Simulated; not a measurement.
Start of a relaxation of GaS on ZrS2 (ZrS2 octahedral (1T); with S of the lower layer towards S of the upper; layers strained to one cell):

```yaml
crystal:
  lattice:
    - [3.64892, 0.00000, 0.00000]
    - [-1.82446, 3.16006, 0.00000]
    - [0.00000, 0.00000, 28.64000]
  atoms:
    - { symbol: S, position: [0.66667, 0.33333, 0.31425] }
    - { symbol: Zr, position: [0.00000, 0.00000, 0.36487] }
    - { symbol: S, position: [0.33333, 0.66667, 0.41550] }
    - { symbol: S, position: [0.33333, 0.66667, 0.52374] }
    - { symbol: Ga, position: [0.66667, 0.33333, 0.56180] }
    - { symbol: Ga, position: [0.66667, 0.33333, 0.64770] }
    - { symbol: S, position: [0.33333, 0.66667, 0.68575] }
```

The numbers are results of PBE (plane waves to 420 eV, PAW), not measurements. No spin–orbit coupling. Its k-point mesh 9×9×1, Fermi–Dirac width 0.01 eV. A dipole correction is on.

Without a dispersion term the force test is met over a range of spacings. Held fixed: the whole cell; free forces relaxed under 0.012 eV/Å.

Problem. What does it relax into, and how much energy is released?

Solution. The energy falls by 0.149 eV, and the end has space group P3m1, which the start had and the run cannot lower; the largest move of an atom within the cell is 0.780 Å (S1).

```yaml
crystal:
  lattice:
    - [3.64892, 0.00000, 0.00000]
    - [-1.82446, 3.16006, 0.00000]
    - [0.00000, 0.00000, 28.64000]
  atoms:
    - { symbol: S, position: [0.66667, 0.33333, 0.28703] }
    - { symbol: Zr, position: [0.00000, 0.00000, 0.33818] }
    - { symbol: S, position: [0.33333, 0.66667, 0.38934] }
    - { symbol: S, position: [0.33333, 0.66667, 0.54411] }
    - { symbol: Ga, position: [0.66667, 0.33333, 0.58161] }
    - { symbol: Ga, position: [0.66667, 0.33333, 0.66793] }
    - { symbol: S, position: [0.33333, 0.66667, 0.70543] }
```
